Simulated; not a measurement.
Start from CdTe in the zinc blende structure (space group F-43m, No. 216; a = 6.558 Å).

The other end (x = 1) is HgTe in the zinc blende structure (space group F-43m, No. 216): 35.49 Å³/atom, gap zero.

Calculations: r2SCAN (PAW, spin-orbit coupling left out).

Base values:

The electron mass is 0.090 mₑ (at Γ).

The change: Hg replaces 25.0 % of the Cd, ordered in a cell of 8 atoms (starting symmetry P-43m) and fully relaxed.

Starting cell:

```yaml
crystal:
  lattice:
    - [-6.56142, 0.00000, 0.00000]
    - [0.00000, -6.56142, 0.00000]
    - [0.00000, 0.00000, 6.56142]
  atoms:
    - { symbol: Te, position: [0.25000, 0.25000, 0.75000] }
    - { symbol: Te, position: [0.75000, 0.25000, 0.25000] }
    - { symbol: Te, position: [0.25000, 0.75000, 0.25000] }
    - { symbol: Te, position: [0.75000, 0.75000, 0.75000] }
    - { symbol: Cd, position: [0.00000, 0.00000, 0.00000] }
    - { symbol: Cd, position: [0.50000, 0.00000, 0.50000] }
    - { symbol: Cd, position: [0.00000, 0.50000, 0.50000] }
    - { symbol: Hg, position: [0.50000, 0.50000, 0.00000] }
```

Question: How does this affect the electron mass?

Answer: The electron mass goes from 0.090 mₑ (at Γ) to 0.059 mₑ (at Γ).

Question: Predict the new deviation of the volume from the linear.

Answer: The deviation of the volume from the linear (Vegard-type) interpolation comes out as 0.0 %.

Each cell is one ordered arrangement of few atoms, which overstates ordering effects compared with a random alloy. Spin-orbit coupling, missing from the scalar runs, can matter with Hg and Te. Effective masses come from finite differences of ±0.01 Å⁻¹. Whether these cells are dynamically stable was not tested. All final runs are without spin polarisation. The zero gap of HgTe is a property of the material: it is a semimetal with an inverted band order at Γ.
